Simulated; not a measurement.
## Yb, magnetic orders

The parent structure is Yb in the fcc (Cu type) structure (space group Fm-3m, No. 225).

```
Yb
1.0
    0.00000     2.60076     2.60076
    2.60076     0.00000     2.60076
    2.60076     2.60076     0.00000
Yb
1
Cartesian
  0.00000   0.00000   0.00000
```

Each order is relaxed in cell and atoms; arrows give the starting signs on the magnetic atoms.

Method: r2SCAN (plane waves to 500 eV, PAW, spin-orbit coupling left out).

Notes on the quantities. energy relative to the base: σ→0; to 0.01 eV only: unlike meshes or grids; space group: of the atoms, moments ignored.

| case | energy relative to the base | shortest interatomic distance | space group |
|---|---|---|---|
| base | 0.00 eV/atom | 3.678 Å | Fm-3m (No. 225) |
| non-magnetic | 0.00 eV/atom | 3.678 Å | Fm-3m (No. 225) |
| ↑↓ start, q = (0, 1/2, 1/2), 2 atoms | [?] | [?] | [?] |
| ↑↓ start, q = (0, 0, 1/2), 2 atoms | 0.00 eV/atom | 3.678 Å | Fm-3m (No. 225) |

Complete the table.


- ↑↓ start, q = (0, 1/2, 1/2), 2 atoms, energy relative to the base: -0.02 eV/atom
- ↑↓ start, q = (0, 1/2, 1/2), 2 atoms, shortest interatomic distance: 3.527 Å
- ↑↓ start, q = (0, 1/2, 1/2), 2 atoms, space group: Im-3m (No. 229)

The state of the 4f shell was not checked for lower solutions. No phonon test of stability was made. Seeded moments were not kept for the base, ↑↓ start, q = (0, 1/2, 1/2), 2 atoms and ↑↓ start, q = (0, 0, 1/2), 2 atoms. All final runs are without spin polarisation, so the lower energy of the ↑↓ start with q = (0, 1/2, 1/2) is not magnetic: its doubled cell relaxed from fcc to bcc.

The program is an electronic-structure code.
